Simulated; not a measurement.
A run: KBr with a change (uniaxial strain ε_zz = +1.00 %); PBEsol, spin-orbit coupling left out.

Input:

Input:
```yaml
crystal:
  lattice:
    - [0, 3.2745334035, 3.3072787375]
    - [3.2745334035, 0, 3.3072787375]
    - [3.2745334035, 3.2745334035, 0]
  atoms:
    - { symbol: K, position: [0, 0, 0] }
    - { symbol: Br, position: [0.5, 0.5, 0.5] }
basis: { ecutwfc: 420, ecutrho_ratio: 4, xc_grid: 2, fft_grid_basis: typed }
kpoints: { mp_grid: { grid: [9, 9, 9] } }
hamiltonian:
  xc: pbesol
  dispersion: none
  pseudopotentials: { kind: paw }
scf: { occupations: { method: fermi_dirac, width: 0.05 }, convergence: { dr2_threshold: 0.0000000002 } }
relax: { f_tol: 0.005, max_steps: 50 }
output: { forces: true, stress: true }
checkpoint: { write: state.ck, write_every: 1000 }
```

Output (explanatory and most iteration lines left out):

```
Relaxation: its limit of steps is 50 (relax.max_steps)
Pseudopotential: K, paw, valence charge 9
Pseudopotential: Br, paw, valence charge 7
Crystal: 2 atoms, lattice volume = 70.925 Å³
Basis set: ecut = 420 eV, 1395 PW (Γ), exchange–correlation on 64×64×64 points (8 copies of the dense FFT grid, shifted against one another)
Bands: 12, of which v1, the nominal top of the filled ones, is band 8 counted from 1 (7 counted from 0)
Symmetry: 16 space group operations
Space group: I4/mmm (ITA 139), of the structure as read, at distance tolerance 4.1e-5 Å
k-points: 75 of 729
Functional: x = pbesol(κ = 0.804, μ = 0.12345679012345678), c = pbesol(β = 0.046)
SCF iter   1: F=—  HF=-4255.984597 eV  |F-HF|=—  |Δ(HF+E_count)|=         —  Δρ=1.96e-3  dr2=2.73e-3  ethr=1.77e-3  ⟨swp⟩=6.7  Hψ=6095  notcnv=0
SCF iter   2: F=—  HF=-4255.983496 eV  |F-HF|=—  |Δ(HF+E_count)|=   1.10e-3  Δρ=7.90e-4  dr2=2.88e-4  ethr=1.70e-5  ⟨swp⟩=2.5  Hψ=2216  notcnv=0
SCF 1 converged in 8 iterations: F = -4255.983486 eV  dr2 = 1.39e-11
relax step   1: F+E_penalty+E_count = -4255.98348585 eV  Δ(F+E_penalty+E_count) = +0.000e0 eV  max|allowed force component| = 1.972e-30 eV/Å  Δτ_max = 0.0000 Å  (8 SCF iters, accepted)
SCF converged after 8 iterations
Free energy (F): -4255.983486 eV
Internal energy: -4255.983486 eV  (E = F + TS)
E sigma→0 (E₀):  -4255.983486 eV
Fermi energy:    3.308260 eV
--- Forces (eV/Å), atoms counted from 1 ---
  atom   1  K     -0.00000000    -0.00000000     0.00000000
  atom   2  Br     0.00000000     0.00000000    -0.00000000
--- Stress (GPa, compression-positive) ---
       -0.037596       0.000000       0.000000
        0.000000      -0.037596       0.000000
        0.000000       0.000000      -0.331549
  P = ⅓ Tr σ = -0.1356 GPa (-1.356 kbar)
--- Relaxed structure (1 steps of the walk, 1 accepted, 0 SCFs on fresh bases) ---
  atoms:
    - { symbol: K, position: [0.0, 0.0, 0.0] }
    - { symbol: Br, position: [0.5, 0.5, 0.5] }
```

No phonon test of stability was made. The cell was made from KBr in the rock salt structure (space group Fm-3m, No. 225) by this change: uniaxial strain ε_zz = +1.00 %.
